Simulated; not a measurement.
Base system: AlAs in the zinc blende structure (space group F-43m, No. 216; a = 5.675 Å). Axes: x, y, z lie along the cube axes.

One thing is altered: tensile biaxial strain of 3.56 % in the plane normal to [111], as in epitaxy on a mismatched substrate; the out-of-plane cell vector and the atoms relax.

Levels (PAW): PBEsol (420 eV, scalar-relativistic without spin-orbit coupling); r2SCAN (500 eV, spin-orbit coupling left out); HSE06 (420 eV, without spin-orbit coupling).

At the geometry relaxed with PBEsol, these levels gave the following band gaps, in shuffled order: (a) 1.12 eV, (b) 1.55 eV, (c) 1.84 eV.

Question: Match each gap to its level.

Answer: (a) PBEsol; (b) r2SCAN; (c) HSE06.

Single points use the geometry relaxed with PBEsol. HSE06 gaps are upper bounds (no full band path). Whether these cells are dynamically stable was not tested.
